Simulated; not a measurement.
CdF₂ (Fm-3m), PBEsol, rigid bands: band gap 2.95 eV, N_c = 6.08e18 cm⁻³ and N_v = 9.52e20 cm⁻³ at 300 K, conductivity masses of 0.381 mₑ (electrons) and 3.01 mₑ (holes). Take k_BT = 0.02585 eV.

Q: Find the intrinsic carrier density and the intrinsic Fermi level.

A: n_i = √(N_c N_v) exp(−E_g/2k_BT) = 7.61e19 × exp(−57.06) = 1.3e-5 cm⁻³. The level lies (k_BT/2) ln(N_v/N_c) = 65 meV from mid-gap (positive towards the conduction band). Each 0.1 eV added to the gap lowers n_i by a factor of 6.9.

Q: What thermal injection velocity √(2k_BT/πm) limits a ballistic channel?

A: 8.72e6 cm/s for electrons and 3.10e6 cm/s for holes, a ratio of √(m_h/m_e) = 2.81, for dilute carriers.

Q: A film of it is 2 nm thick. Estimate the confinement energies in an infinite well.

A: ħ²π²/(2m t²) = 0.376 eV·nm²/(m/mₑ × t²) gives 247 meV for electrons and 31.2 meV for holes, so the gap would widen to about 3.23 eV. Finite barriers and nonparabolic bands lower this, and with several valleys or bands the heaviest mass along the normal sets the lowest level, not this average.

Rigid, parabolic bands with the computed gap; masses take one relaxation time for all states. Spin-orbit coupling is left out; where it splits the top of the valence band, N_v and the p-type Seebeck coefficient come out somewhat high without it.

Formula and space group known from diffraction (Crystallography Open Database), not checked to be the room-temperature form: CdF2 (Fm-3m).
